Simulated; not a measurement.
Consider interstitial H in wurtzite AlN strained by +1.5 % along x and y, z held, charge state +1. The step: a direct jump of one H atom; the atom moves 1.26 Å along (-0.40, 0.00, 0.00) of the unit cell; the moving atom starts with neighbours 2 Al at 2.02, Al at 2.06; N at 1.04 Å and ends with 2 Al at 2.02, Al at 2.06; N at 1.04 Å. DFT values are from the program (plane-wave PAW, 420 eV unless said) in a cell of 72 host sites, spin-restricted, static, with no finite-size correction. The charge state is imposed; whether it is stable for some Fermi level was not computed. Sites that were not tried may lie lower. The start lies 0.25 eV above the lowest site run (PBE). For the PBE band: the saddle point's order was not checked, and it lies on a symmetry element of the cell, where a band can be held.

| Level | Forward barrier (eV) | Cost of the band or of the saddle's single point |
|---|---|---|
| CHGNet universal potential (has no charge state), its own band | 0.54 | - |
| PBE, a 2×2×2 k-point mesh shifted by half a step along c, band relaxed | 0.78 | roughly 11 core-minutes |

The program is a code for electronic structure.
